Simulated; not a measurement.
The reference is Ge in the diamond structure (space group Fd-3m, No. 227; a = 5.762 Å). Axes: x, y, z lie along the cube axes.

Level of theory: DFT with PBE, PAW potentials and a 420 eV plane-wave cutoff, without spin-orbit coupling.

Strains are applied to the cell and any free atomic positions relax; under biaxial strain the out-of-plane vector relaxes too.

One change was made to it. Results:

The band gap is still zero; the shortest interatomic distance decreases by 0.026 Å, from 2.495 Å to 2.469 Å; the energy grows by 11 meV/atom; the pressure (mean of the normal stresses, compression positive) goes from zero to 2.1 GPa.

Question: Which change produced these results?
A. biaxial strain +1.50 %, plane normal [001], relaxed out of plane
B. biaxial strain +2.50 %, plane normal [001], relaxed out of plane
C. biaxial strain +1.00 %, plane normal [001], relaxed out of plane
D. biaxial strain −2.00 %, plane normal [001], relaxed out of plane
E. biaxial strain −2.50 %, plane normal [001], relaxed out of plane

Answer: E, biaxial strain −2.50 %, plane normal [001], relaxed out of plane. For comparison, the energy relative to the base in the other runs: biaxial strain +1.00 %, plane normal [001], relaxed out of plane gives +1.7 meV/atom; biaxial strain +1.50 %, plane normal [001], relaxed out of plane gives +3.7 meV/atom; biaxial strain −2.00 %, plane normal [001], relaxed out of plane gives +7.2 meV/atom; biaxial strain +2.50 %, plane normal [001], relaxed out of plane gives +9.9 meV/atom.

No phonon test of stability was made. The zero or small gap of Ge can change with the level of theory.
